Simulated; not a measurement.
Starting structure for the (111) surface of germanium, Ga on one of 1 atoms of the third shell, H on every dangling bond (bottom of the slab: built like the top, H on every dangling bond, free).

```
CELL_PARAMETERS angstrom
      4.07294     0.00000     0.00000
     -2.03647     3.52727     0.00000
      0.00000     0.00000    30.00000
ATOMIC_POSITIONS crystal
  Ge 0.00000 0.00000 0.31987
  Ge 0.33333 0.66667 0.34758
  Ge 0.33333 0.66667 0.43072
  Ge 0.66667 0.33333 0.45843
  Ge 0.66667 0.33333 0.54157
  Ga 0.00000 0.00000 0.56928
  Ge 0.00000 0.00000 0.65242
  Ge 0.33333 0.66667 0.68013
  H  0.00000 0.00000 0.26753
  H  0.33333 0.66667 0.73247
```

Method: PBE (plane waves to 420 eV, PAW).

Model: 10-atom slab, 13.9 Å thick at the start with caps and adatoms (thin: gaps and levels are the slab's own), 8x8x1 mesh, Fermi-Dirac 0.025 eV, dipole correction, 2 atoms held, the rest relaxed; symmetry of the start imposed; spin-polarised, no spin-orbit, no U. Held atoms (counted from 1): 4, 5.

Problem. Which atoms move most when this structure relaxes, how far, and what energy is gained?

Solution. the energy falls by 0.051 eV. In PBE it is, or lies within 0.01 eV a 1x1 cell of, the lowest of the 2 structures of its composition computed so far; other sites for Ga and larger cells may lie lower. Moves over a fifth of the largest (Å, atoms counted from 1):

```json
[
 {"atom": "Ga6", "Δx": "0.00", "Δy": "0.00", "Δz": "0.17"},
 {"atom": "Ge8", "Δx": "0.00", "Δy": "0.00", "Δz": "0.16"},
 {"atom": "H10", "Δx": "0.00", "Δy": "0.00", "Δz": "0.15"},
 {"atom": "Ge7", "Δx": "0.00", "Δy": "0.00", "Δz": "0.14"},
 {"atom": "Ge3", "Δx": "0.00", "Δy": "0.00", "Δz": "-0.04"}
]
```

Path of the relaxation:

| step | E − E_final (eV) | largest force component (eV/Å) |
|---|---|---|
| 1 | 0.051 | 0.425 |
| 2 | 0.009 | 0.223 |
| 3 | 0.003 | 0.129 |
| 4 | 0.000 | 0.006 |
| 5 | 0.000 | 0.006 |
